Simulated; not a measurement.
The parent structure is InP in the zinc blende structure (space group F-43m, No. 216; a = 5.907 Å).

The other end (x = 1) is InAs in the zinc blende structure (space group F-43m, No. 216): 28.50 Å³/atom, gap 0.08 eV.

Computed with an electronic-structure code, r2SCAN, PAW, cutoff 500 eV, no SOC.

Base values:

* **Band gap**: 1.03 eV
* **Volume per atom**: 25.76 Å³

The change: As replaces 50.0 % of the P, ordered in a cell of 8 atoms (starting symmetry Cm) and fully relaxed.

Starting cell:

```xyz
8
Lattice="0.0000 -3.0049 -3.0049 -3.0049 -3.0049 6.0098 -6.0098 3.0049 -3.0049" Properties=species:S:1:pos:R:3 pbc="T T T"
As    -4.5074    -1.5025     1.5025
P     -7.5123    -1.5025    -1.5025
As    -4.5074     1.5025    -1.5025
P     -1.5025    -1.5025    -1.5025
In     0.0000     0.0000     0.0000
In    -3.0049     0.0000    -3.0049
In    -3.0049    -3.0049     0.0000
In    -6.0098     0.0000     0.0000
```

Estimate the effect on the band gap.

The band gap drops by 0.51 eV (1.03 eV → 0.52 eV).

Estimate the effect on the volume per atom.

The volume per atom goes up by 1.323 Å³ to 27.09 Å³.

These are small ordered cells, not random alloys; other orderings at the same x differ. Stability against distortions was not tested. A zero or small gap of InAs can be the functional's error rather than a property of the material.
